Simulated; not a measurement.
Start of a relaxation of WSe2 on TiS2 (TiS2 octahedral (1T); WSe2 trigonal-prismatic (1H); facing Se atop S, which symmetry holds and which is mostly a maximum against sliding; layers strained to one cell):

```xyz
6
Lattice="3.3720 0.0000 0.0000 -1.6860 2.9202 0.0000 0.0000 0.0000 27.3200" Properties=species:S:1:pos:R:3 pbc="T T T"
S      1.6860     0.9734     9.0000
Ti     0.0000     0.0000    10.4300
S      0.0000     1.9468    11.8600
Se     0.0000     1.9468    14.9600
W      0.0000     0.0000    16.6400
Se     0.0000     1.9468    18.3200
```

Method: PBE+D3(BJ) (plane waves to 420 eV, PAW). Scalar-relativistic, without spin–orbit coupling; the runs are not spin-polarised. Its k-point mesh 15×15×1, Fermi–Dirac width 0.05 eV. A dipole correction is on.

Held fixed: the whole cell; free forces relaxed under 0.012 eV/Å.

Q: What does it relax into, and how much energy is released?

A: The energy falls by 0.052 eV, and the end has space group P3m1, which the start had and the run cannot lower; the largest move of an atom within the cell is 0.180 Å (Se4).

```xyz
6
Lattice="3.3720 0.0000 0.0000 -1.6860 2.9202 0.0000 0.0000 0.0000 27.3200" Properties=species:S:1:pos:R:3 pbc="T T T"
S      1.6860     0.9734     8.8490
Ti     0.0000     0.0000    10.2819
S      0.0000     1.9468    11.7053
Se     0.0000     1.9468    15.1395
W      0.0000     0.0000    16.7903
Se     0.0000     1.9468    18.4440
```
